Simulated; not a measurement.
# White tin (β-Sn)

The numbers are results of LDA (PAW), not measurements.

Run with plane-wave cutoff 520 eV, 24×24×24 k mesh, Fermi–Dirac smearing 0.096 eV (set by the program), scalar-relativistic PAW data made under PBE.

Cell (measured lattice):

```cif
data_Sn2
_chemical_formula_sum 'Sn2'
_space_group_name_H-M_alt 'P 1'
_space_group_IT_number 1
_cell_length_a 4.41996
_cell_length_b 4.41996
_cell_length_c 4.41996
_cell_angle_alpha 97.444
_cell_angle_beta 97.444
_cell_angle_gamma 137.806
loop_
_space_group_symop_operation_xyz
  'x, y, z'
loop_
_atom_site_label
_atom_site_type_symbol
_atom_site_fract_x
_atom_site_fract_y
_atom_site_fract_z
_atom_site_occupancy
Sn1 Sn 0.00000 0.00000 0.00000 1
Sn2 Sn 0.75000 0.25000 0.50000 1
```

```yaml
elastic constant C11: 64.1 GPa
elastic constant C12: 58.9 GPa
elastic constant C13: 31.8 GPa
elastic constant C33: 82.7 GPa
elastic constant C44: 22.7 GPa
elastic constant C66: 25.7 GPa
Voigt–Reuss–Hill bulk modulus: 50.6 GPa
polycrystal shear modulus (Hill average): 14.6 GPa
young_modulus: 39.9 GPa
poisson_ratio: 0.369
```

Measured, for comparison: elastic constant C11 75.3 GPa, elastic constant C12 61.6 GPa, elastic constant C13 44 GPa, elastic constant C33 95.5 GPa, elastic constant C44 21.9 GPa, elastic constant C66 23.4 GPa (temperature not stated, not corrected to a static lattice; as tabulated in Blaschke (2018), arXiv:1804.01586). Computed (rounded) less measured: elastic constant C11 -15 %, elastic constant C12 -4 %, elastic constant C13 -28 %, elastic constant C33 -13 %, elastic constant C44 +4 %, elastic constant C66 +10 %. A static lattice is as a rule a little smaller and stiffer than an uncorrected measurement, which narrows the difference in the elastic constant C44, elastic constant C66 and would widen misses of the other sign.

Note: the cell isn't this level's own, so it is under some stress, which shifts stiffness and frequencies.

Elastic constants are with the ions relaxed.

Spin–orbit coupling is not included.

The computed numbers hold no vibrational or temperature effects.

The program is a first-principles code.
